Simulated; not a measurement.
A run: Rb with a change (Rb → Y); the program, r2SCAN, PAW, cutoff 500 eV, no spin-orbit coupling.

Input:

Input:
```yaml
crystal:
  lattice:
    - [-2.0333120505, 2.0333120505, 2.0333120505]
    - [2.0333120505, -2.0333120505, 2.0333120505]
    - [2.0333120505, 2.0333120505, -2.0333120505]
  atoms:
    - { symbol: Y, position: [0, 0, 0] }
basis: { ecutwfc: 500, ecutrho_ratio: 4, xc_grid: 4, fft_grid_basis: typed }
kpoints: { mp_grid: { grid: [16, 16, 16] } }
hamiltonian:
  xc: r2scan
  dispersion: none
  pseudopotentials: { kind: paw }
scf: { occupations: { method: fermi_dirac, width: 0.05 }, convergence: { dr2_threshold: 0.0000000001 } }
output: { forces: true, stress: true }
checkpoint: { write: state.ck, write_every: 1000 }
```

Output (explanatory and most iteration lines left out):

```
Pseudopotential: Y, paw, valence charge 11
Crystal: 1 atoms, lattice volume = 33.626 Å³
Basis set: ecut = 500 eV, 887 PW (Γ), exchange–correlation on 108×108×108 points (64 copies of the dense FFT grid, shifted against one another)
Bands: 10, of which v1, the nominal top of the filled ones, is band 6 counted from 1 (5 counted from 0)
Symmetry: 48 space group operations
Space group: Im-3m (ITA 229), of the structure as read, at distance tolerance 3.2e-5 Å
k-points: 145 of 4096
Functional: x = r2scan, c = r2scan; τ floored in thin density (d = 2e-4 eV/Å³)
SCF iter   1: F=—  HF=-3859.589791 eV  |F-HF|=—  |Δ(HF+E_count)|=         —  Δρ=5.71e-3  dr2=1.03e-2  dr2_τ=1.89e-3  ethr=1.77e-3  ⟨swp⟩=5.7  Hψ=8608  notcnv=0
SCF iter   2: F=—  HF=-3859.616180 eV  |F-HF|=—  |Δ(HF+E_count)|=   2.64e-2  Δρ=4.07e-3  dr2=5.62e-3  dr2_τ=1.28e-4  ethr=9.39e-5  ⟨swp⟩=2.4  Hψ=3627  notcnv=0  defer=12
SCF 1 converged in 8 iterations: F = -3859.616826 eV  dr2 = 2.95e-11
SCF converged after 8 iterations
Free energy (F): -3859.616826 eV
Internal energy: -3859.597332 eV  (E = F + TS)
E sigma→0 (E₀):  -3859.607079 eV
Entropy (-TS):   -0.019494 eV (-19.494 meV/atom)
Fermi energy:    9.264633 eV
--- Forces (eV/Å), atoms counted from 1 ---
  atom   1  Y      0.00000000    -0.00000000     0.00000000
--- Stress (GPa, compression-positive) ---
       -0.009718       0.000000       0.000000
       -0.000000      -0.009718       0.000000
        0.000000      -0.000000      -0.009718
  P = ⅓ Tr σ = -0.0097 GPa (-0.097 kbar)
```

No phonon test of stability was made. The final runs are not spin-polarised. The cell was made from Rb by this change: Rb → Y; the result is body-centred cubic yttrium, the metal's high-temperature form, here at a static lattice; at room temperature yttrium is hexagonal close-packed. Y has a high density of states at the Fermi level and may be magnetic at this level.
